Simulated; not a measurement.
Structure of amorphous silicon nitride (Si$_{45}$N$_{60}$) (periodic cell): The frame is taken from the quench, at a set temperature of 300 K (mean kinetic temperature of the stretch 332 K), run with the CHGNet potential and a short-range wall. N atoms were pushed apart under 1.9 Å during the dynamics, to hinder bonds among them. The volume is set by the preparation, not predicted. It is a model cell: composition and starting density were chosen by hand, and all elements were melted together. The stretch lasted under a few ps.

```xyz
105
Lattice="10.5961 0.0000 0.0000 0.0000 10.5961 0.0000 0.0000 0.0000 10.5961" Properties=species:S:1:pos:R:3 pbc="T T T"
Si     5.6198    10.2756     5.1385
Si     0.8604    10.4455     0.2524
Si     7.7709     3.4617     4.3583
Si     1.9356     4.1949     9.5618
Si     5.7034     1.3533    10.2027
Si     3.5753     6.5206     9.4490
Si     4.5829     8.6912     3.2299
Si    10.1894     7.1974     6.5467
Si     8.4548     9.1702     0.1062
Si     8.9800     5.0250     8.0365
Si     7.2683     3.2676     9.6993
Si     3.2078     0.4012     6.3871
Si     3.7547     0.1167     1.5285
Si     2.5338     5.0325     4.5878
Si     5.9347     6.5509     7.6061
Si     9.9126     9.2529     8.1459
Si     7.2994     9.0945     7.6281
Si     3.9660     5.9248     2.1776
Si     1.3647     1.2785     8.5595
Si     0.6322     6.8076     9.5818
Si     9.7783     4.1642    10.3852
Si     9.0918     5.6970     2.8204
Si     2.1001     8.0874     4.9345
Si     7.7985     6.1939     0.1855
Si     6.9880     5.1682     5.7562
Si     4.7740     2.8256     5.5908
Si    10.0187     8.2935     3.7475
Si     2.0168     3.2256     6.7795
Si     1.8215    10.2310     3.5629
Si     4.5833     7.0925     4.9931
Si     0.2880     8.2194     1.5580
Si     2.5647     2.2412     3.4105
Si     8.5453     9.7661     5.5596
Si     6.5635     4.4800     1.6670
Si     9.9267     1.5035     4.0151
Si     0.6756     0.3057     6.1171
Si     4.6227     3.8323     8.5540
Si     6.1452     9.0661     0.5085
Si     1.2166     4.4369     2.0339
Si     7.5655    10.2234     2.9615
Si     8.1954     2.2195     1.7583
Si     3.0181     8.2577     0.4945
Si     4.4833     9.4238     8.7236
Si    10.2389     4.4464     5.1119
Si     3.8217     3.1625     0.9975
N      4.5887     8.8427     5.1604
N      7.4881     9.7280     1.3472
N      4.5956     9.1871     1.4362
N      0.4824     9.3011     2.8675
N     10.1009     9.3978     0.2943
N      1.2583     7.5235     0.3833
N      4.7961     4.3830     1.8247
N      1.9853     5.8474     9.0068
N      3.1990     0.6561     3.1549
N      0.8098     4.4901     0.2657
N      9.7591     0.3298     5.3611
N      6.3190     3.5353     5.4389
N      5.9272    10.0769     3.4961
N      8.8909     8.5392     6.7034
N      3.8345     3.3758     7.0306
N      0.3334     7.6283     5.0815
N      2.3697     9.9402     0.7944
N      6.9392     4.7375    10.4695
N      7.6922     5.7484     1.8722
N      7.1796     7.7603    10.4868
N      2.3391     5.4814     2.8733
N      8.4588     9.1021     3.9742
N      1.9990     9.8315     5.6449
N      5.8935     8.2491     7.9686
N      3.4805     3.6390     9.9191
N      8.2782     5.2148     4.4842
N      4.4882     1.5351     0.8536
N      2.2880     3.1212     1.9288
N      3.4611     8.1968     9.3835
N      0.9265     1.3154    10.2143
N      8.6408     1.0089     2.8925
N      9.7200     7.2913     2.3469
N      1.0088     1.3726     3.8689
N      9.9546     5.4789     6.6610
N      8.3707     9.5653     8.8988
N      1.8606     1.5061     6.5252
N      5.8790     2.6773     9.0317
N      5.6841     6.2861     5.9196
N      7.4984     5.6050     7.3977
N      1.3153     4.1810     5.5524
N      7.0761    10.2865     6.2675
N      4.5791     1.0174     5.5710
N      7.1380     3.2245     2.8121
N      2.7474     8.6723     3.4697
N      7.2249     1.9384     0.3104
N      0.2739     0.0352     7.8169
N      1.2321     3.1300     8.3285
N     10.5056     4.6862     3.2871
N      0.2224     7.8411     8.2093
N      3.5728     3.4125     4.4091
N      9.4269     5.9334     9.7692
N      9.2936     2.9234     4.9316
N      5.5935    10.2623     9.7949
N      4.8664     6.9440     3.2792
N      3.7699     6.6756     0.6701
N      8.8551     3.6195     8.9698
N      9.3571     3.4266     1.2567
N      3.5005     0.0356     7.9810
N      2.9421     6.6031     5.4189
N      4.7611     5.6131     8.5469
```

Calculation: PBE, scalar-relativistic without spin-orbit coupling (plane waves to 420 eV, PAW). Sampling: the zone centre alone; Fermi-Dirac width 0.02 eV; no spin polarisation.

Q: What static pressure (without the ions' kinetic part) does the frame have on this sampling and cutoff?

A: -0.34 GPa

Q: Give the forces on the atoms.

A: 
```
atom     Fx     Fy     Fz
----  -----  -----  -----
Si1   -0.43  -0.89   2.21
Si2   -0.30   0.40  -0.51
Si3   -0.93  -0.08  -1.08
Si4   -1.89   0.18  -0.17
Si5    0.80  -0.03   0.90
Si6   -0.25  -2.29   0.65
Si7   -0.56   1.32   1.00
Si8   -0.11  -0.09   2.69
Si9    0.17  -0.01  -3.51
Si10  -0.78   1.60   0.32
Si11   2.76  -0.11   1.45
Si12   0.56  -0.84   0.63
Si13  -1.02   2.55   0.94
Si14   0.19  -0.81  -0.39
Si15  -0.25  -1.07   0.60
Si16  -0.77   1.51   0.61
Si17   0.55   1.51  -0.52
Si18  -0.75  -1.35  -0.19
Si19  -1.56   0.45   0.32
Si20  -0.09  -0.72  -0.91
Si21   0.00  -1.40   2.54
Si22   0.26  -1.02   1.05
Si23   0.41  -0.31   0.80
Si24   0.08  -0.05  -0.44
Si25  -0.86   1.63   0.26
Si26  -2.67  -0.36   0.12
Si27  -1.83   1.31  -0.12
Si28   1.54  -0.03   0.73
Si29   0.86   0.35   0.26
Si30  -0.29   0.84   0.87
Si31  -0.37   0.33  -1.70
Si32  -0.20   0.73   0.09
Si33  -0.48   0.71  -1.66
Si34  -0.79  -1.34   0.16
Si35  -1.54  -0.32   2.13
Si36  -0.65  -0.27   1.31
Si37  -1.63  -0.58   0.32
Si38  -1.95   0.43  -0.25
Si39  -1.10   0.32  -0.29
Si40   0.52  -1.27   0.00
Si41  -0.15   3.22  -1.57
Si42  -0.84   0.31   0.16
Si43  -0.36   0.28  -1.14
Si44  -0.51  -0.15  -1.25
Si45  -1.00   0.48   0.20
N46    1.16  -0.80   0.07
N47   -0.82   0.60  -0.31
N48    0.88  -1.62   0.22
N49   -0.17   1.28   0.28
N50    1.35  -0.28   1.17
N51    0.83   0.60   1.07
N52    1.12   0.55  -0.33
N53    0.70   0.09  -0.47
N54    0.69  -0.93  -2.36
N55    1.08   0.28   0.49
N56    1.12   0.23  -0.52
N57    2.82   1.00  -0.08
N58    1.29   0.48  -0.93
N59    0.88  -1.03   0.53
N60    0.31   0.18   0.32
N61    0.36   0.54  -0.69
N62    0.10  -1.37  -0.07
N63   -1.02   0.07   0.66
N64    0.33   1.59   0.50
N65    0.58   0.68   0.47
N66    1.35   1.40   0.77
N67    0.37  -0.94   0.92
N68   -0.52  -0.92  -1.94
N69   -1.13  -0.20   0.04
N70    0.88  -0.07   0.59
N71   -0.76  -0.01   1.01
N72   -0.24   0.33  -0.34
N73    1.31  -2.49  -0.05
N74    0.95   1.70  -0.49
N75    0.31   0.54  -1.36
N76    0.62   0.16   0.21
N77   -0.26  -1.48   1.20
N78    0.75  -0.03  -0.51
N79    0.36   0.43   0.36
N80    0.41  -0.08   1.99
N81   -0.12   0.90   0.27
N82   -2.50  -0.09  -2.16
N83    1.05  -0.80   0.03
N84   -1.72   0.31   0.30
N85    0.32   0.49  -0.97
N86   -1.19  -0.86  -0.07
N87    1.21   1.09  -0.27
N88   -0.01  -0.65  -1.60
N89    0.63   0.11  -2.01
N90    0.29  -0.20  -0.44
N91    0.32   0.30  -0.26
N92    0.84  -0.11  -0.05
N93   -0.91   1.30  -0.24
N94   -0.11  -1.93  -1.04
N95   -0.60  -0.45   0.07
N96    0.44   0.29  -0.07
N97    0.79  -0.86  -0.42
N98    0.55  -1.41   0.66
N99    0.08   0.16  -0.26
N100   0.01   0.05  -0.49
N101  -0.04  -1.41  -0.50
N102  -1.02  -1.43  -0.89
N103   0.59  -0.81   1.03
N104   0.24  -0.42  -0.54
N105   1.10   0.88  -0.12
```
(forces in eV/Å)
